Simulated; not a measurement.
NaCl under load (space group Fm-3m), PBEsol, rigid bands. Condition of this run: hydrostatic pressure -2 GPa (the target of the relaxation). Band gap 4.67 eV, N_c = 6.59e18 cm⁻³ and N_v = 6.02e20 cm⁻³ at 300 K, conductivity masses of 0.411 mₑ (electrons) and 3.46 mₑ (holes). Take k_BT = 0.02585 eV.

Problem. What thermal injection velocity √(2k_BT/πm) limits a ballistic channel?

Solution. 8.39e6 cm/s for electrons and 2.89e6 cm/s for holes, a ratio of √(m_h/m_e) = 2.90, for dilute carriers.

Problem. A film of it is 8 nm thick. Estimate the confinement energies in an infinite well.

Solution. ħ²π²/(2m t²) = 0.376 eV·nm²/(m/mₑ × t²) gives 14.3 meV for electrons and 1.70 meV for holes, so the gap would widen to about 4.69 eV. Finite barriers and nonparabolic bands lower this, and with several valleys or bands the heaviest mass along the normal sets the lowest level, not this average.

Problem. Find the intrinsic carrier density and the intrinsic Fermi level.

Solution. n_i = √(N_c N_v) exp(−E_g/2k_BT) = 6.30e19 × exp(−90.32) = 3.7e-20 cm⁻³. The level lies (k_BT/2) ln(N_v/N_c) = 58 meV from mid-gap (positive towards the conduction band). Each 0.1 eV added to the gap lowers n_i by a factor of 6.9.

Rigid bands with the computed gap; masses take one relaxation time for all states. PBEsol strongly underestimates the gap of NaCl, so the true n_i is lower by many orders of magnitude. Holes in NaCl self-trap as small polarons, so the hole figures describe the rigid bands only, not real hole transport. Spin-orbit coupling is left out; where it splits the top of the valence band, N_v and the p-type Seebeck coefficient come out somewhat high without it.
